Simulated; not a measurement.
**TiSi2 with two functionals, tensor shear ε_xz = +1.26 %**

Take TiSi2 (space group Fddd, No. 70; a = 4.806 Å, b = 8.265 Å, c = 8.565 Å) as the base. Axes: x, y, z lie along a, b, c of the conventional cell.

(Cell as relaxed with PBE.)

Levels (PAW): PBE (420 eV, no spin-orbit coupling); r2SCAN (500 eV, without spin-orbit coupling).

Each level relaxes its own structure.

```csv
base,PBE,r2SCAN
volume per atom,14.18 Å³,13.96 Å³
band gap,zero,zero
```

One thing is altered: a pure shear with ε_xz = ε_zx = 0.0126, atoms relaxed at fixed cell.

```csv
quantity,PBE,r2SCAN
largest internal atomic displacement,0.022 Å,?
energy relative to the base (free energy F),+2.9 meV/atom,?
shortest interatomic distance,2.520 Å,?
band gap,zero,?
"pressure (mean of the normal stresses, compression positive)",0.1 GPa,?
```

Problem. What does r2SCAN give?

Solution. 
- largest internal atomic displacement, r2SCAN: 0.022 Å
- energy relative to the base (free energy F), r2SCAN: +3.1 meV/atom
- shortest interatomic distance, r2SCAN: 2.505 Å
- band gap, r2SCAN: zero
- pressure (mean of the normal stresses, compression positive), r2SCAN: 0.0 GPa

PBE's shortest interatomic distance lies 0.015 Å above r2SCAN's (0.6 %); the two agree on the largest internal atomic displacement and band gap. Neither level is exact; r2SCAN is the comparison here, not a measurement.

Without a gap, meshes like the base's 13×13×13 leave anisotropic stresses uncertain by several tenths of a GPa, and small strain energies with them. The cells carry an imposed strain or load. Whether these cells are dynamically stable was not tested. The final runs are not spin-polarised.
